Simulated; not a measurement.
## SiO2, response to strain

Start from SiO₂ (space group P3_221, No. 154; a = 5.022 Å, c = 5.510 Å). Axes: x lies along a and z along c of the hexagonal cell.

Strains are applied to the cell and any free atomic positions relax.

Computed with PBE (PAW; 420 eV plane waves; no spin-orbit coupling).

Candidates:
(a) uniaxial strain ε_zz = +1.50 %
(b) uniaxial strain ε_zz = +2.25 %
(c) uniaxial strain ε_zz = +3.00 %

Notes on the quantities. energy relative to the base: free energy F.

Q: Order them by energy relative to the base, lowest first.

A: (a) uniaxial strain ε_zz = +1.50 % (+0.8 meV/atom), (b) uniaxial strain ε_zz = +2.25 % (+1.8 meV/atom), (c) uniaxial strain ε_zz = +3.00 % (+3.2 meV/atom)

Stability against distortions was not tested.
